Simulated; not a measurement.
Base system: InHO2 (space group Pnnm, No. 58; a = 4.521 Å, b = 5.282 Å, c = 3.287 Å; a cell from a computed database, its experimental status unchecked). Axes: x, y, z lie along a, b, c of the conventional cell.

Now apply this change: biaxial strain −2.04 %, plane normal [001], relaxed out of plane (Cartesian); in-plane vectors clamped, the third vector and the atoms free.

Levels (PAW): PBEsol (420 eV, spin-orbit coupling left out); r2SCAN (500 eV, no SOC); HSE06 (420 eV, without spin-orbit coupling).

At the geometry relaxed with PBEsol, these levels gave the following band gaps, in shuffled order: (a) 3.78 eV, (b) 2.11 eV, (c) 2.78 eV.

Match each gap to its level.

(a) HSE06; (b) PBEsol; (c) r2SCAN.

Single points use the geometry relaxed with PBEsol. HSE06 gaps are upper bounds (no full band path). No phonon test of stability was made.
